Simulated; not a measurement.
MoSi2, response to strain

Take MoSi$_{2}$ (space group I4/mmm, No. 139; a = 3.217 Å, c = 7.875 Å; relaxed with 0.1 eV smearing) as the base. Axes: x, y, z lie along a, b, c of the conventional cell.

Strains are applied to the cell and any free atomic positions relax; under biaxial strain the out-of-plane vector relaxes too.

All numbers come from PBE (PAW, without spin-orbit coupling).

Candidates:
(a) strain tensor (xx, yy, zz, yz, xz, xy) = (+2.13, +1.69, +0.09, +0.33, +0.85, +0.27) %
(b) biaxial strain +2.12 %, plane normal [001], relaxed out of plane
(c) biaxial strain +3.58 %, plane normal [001], relaxed out of plane

Notes on the quantities. energy relative to the base: free energy F.

Order them by energy relative to the base, highest first.

(c) biaxial strain +3.58 %, plane normal [001], relaxed out of plane (+47 meV/atom), (a) strain tensor (xx, yy, zz, yz, xz, xy) = (+2.13, +1.69, +0.09, +0.33, +0.85, +0.27) % (+18 meV/atom), (b) biaxial strain +2.12 %, plane normal [001], relaxed out of plane (+17 meV/atom)

Whether these cells are dynamically stable was not tested. All final runs are without spin polarisation.
